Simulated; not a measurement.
**Si: energy against strain**

Si (diamond, Fd-3m, 20.462 Å³/atom at rest) under an equal strain ε in the (001) plane with the normal axis free, as in a coherent film. PBE in a plane-wave DFT program (PAW, default set), 420 eV, 10×10×10 Γ-centred mesh, Fermi-Dirac smearing 0.05 eV; ions are relaxed within the symmetry of each cell.

Here s stands for strain and y for E less E0.

```
strain (%)  E less E0 (meV/atom)
----------  --------------------
-1.50                       4.94
-1.00                       2.17
-0.50                       0.53
0.00                        0.00
0.50                        0.53
1.00                        2.10
1.50                        4.69
3.00                           ?
```

Task: Fit y against s with a parabola, and predict the withheld value at s = 3.00.

Result: Least squares gives y = -0.004 - 0.0636·s + 2.1414·s². Residuals (row less fit): 0.030, -0.031, -0.033, 0.004, 0.030, 0.026, -0.029; standard error 0.037 (degrees of freedom: 4). Twice the quadratic coefficient over the volume, 2 × 2.1414 meV × 10⁴ × 0.1602 / 20.462 Å³, is twice the biaxial elastic modulus of this plane = 335 ± 3 GPa. At the withheld row, y = -0.004 - 0.0636 × 3.0 + 2.1414 × 3.0² = 19.078 meV/atom. The calculation gives 18.21 meV/atom, 0.868 meV/atom below the prediction (4.8 % of the range of y in the table). The row lies outside the fitted rows, so this is an extrapolation. From the scatter of the fitted rows alone, a prediction at this place has a standard error of 0.141 meV/atom, so the miss is 6.2 times that.

One order more, fitted to all 13 runs of the series, follows each within 0.01, so the miss is the next term of a smooth law. Rows are the converged runs of the series near zero and its far end; series whose fitted rows scatter by over a few per cent of the range, as at a crossing or softening among them, aren't shown in this form. Most that stay on the fit to the last digits aren't either.
